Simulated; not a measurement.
**Converging shifted k-point meshes: Al3Sc (P4mm, 4 atoms in the cell)**

```
CELL_PARAMETERS angstrom
      4.08770     0.00000     0.00000
      0.00000     4.08770     0.00000
      0.00000     0.00000     4.08770
ATOMIC_POSITIONS crystal
  Sc 0.00000 0.00000 0.01223
  Al 0.00000 0.50000 0.50000
  Al 0.50000 0.00000 0.50000
  Al 0.50000 0.50000 0.00000
```

Level of theory: PBE, PAW files (plane waves).

Base settings: basis.ecutwfc = 30.9 Ry; kpoints.mp_grid.grid = 8 8 8; hamiltonian.xc = pbe; hamiltonian.pseudopotentials = {kind: paw} (the program's default PAW files); scf.occupations.method = fermi_dirac; scf.occupations.width = 0.0073 Ry.

In this ladder: kpoints.mp_grid.shift = 0.5 0.5 0.5.

Only quantities that move along the ladder and can be compared are tabulated.

The count of work is k-points × plane waves × bands × iterations; it is no time. Core times come from one kind of shared machine, to one figure; runs under 30 s give none.

The starting cell has typed, rounded lattice constants, without a prior relaxation at this level. Its lattice was rescaled by up to half a per cent. One atom was moved a little off its site on purpose. The program's pressure includes its estimate of the finite-basis (Pulay) stress.

```csv
kpoints.mp_grid.grid,free energy less the last step's (meV/atom),pressure (GPa),largest difference of a force vector from the last step's (eV/Å),count of work / last,core time / last (rough)
2 2 2,-225.46,-0.06,0.016,0.00085,–
3 3 3,-34.53,2.04,0.030,0.0051,–
4 4 4,-7.31,1.41,0.016,0.0051,–
5 5 5,-1.99,1.39,0.005,0.015,–
6 6 6,3.05,1.32,0.003,0.015,–
7 7 7,0.14,1.33,0.001,0.034,–
8 8 8,0.16,1.33,0.002,0.034,–
9 9 9,0.27,1.30,0.002,0.063,–
10 10 10,0.01,1.27,0.001,0.063,–
11 11 11,-0.18,1.27,0.001,0.11,–
12 12 12,0.09,1.28,0.000,0.11,–
13 13 13,0.13,1.28,0.000,0.17,–
14 14 14,0.05,1.29,0.000,0.17,–
16 16 16,0.03,1.29,0.000,0.24,–
17 17 17,0.00,1.29,0.000,0.34,–
19 19 19,0.00,1.29,0.000,0.46,–
21 21 21,0.00,1.29,0.000,0.61,0.6
24 24 24,0.00,1.29,0.000,0.79,0.6
26 26 26,0.00,1.29,0.000,1.0,1
```

Coarsest kpoints.mp_grid.grid that holds the forces within 0.01 eV/Å of the last step, with all finer ones: 5 5 5, at 0.015 of the last step's count of work; the step before is off by 0.016 eV/Å.

Coarsest kpoints.mp_grid.grid that holds the free energy within 5 meV/atom of the last step, with all finer ones: 5 5 5, at 0.015 of the last step's count of work; the step before is off by 7.3 meV/atom.

Coarsest kpoints.mp_grid.grid that holds the pressure within 0.2 GPa of the last step, with all finer ones: 4 4 4, at 0.0051 of the last step's count of work; the step before is off by 0.76 GPa.

Keys are those of the program.
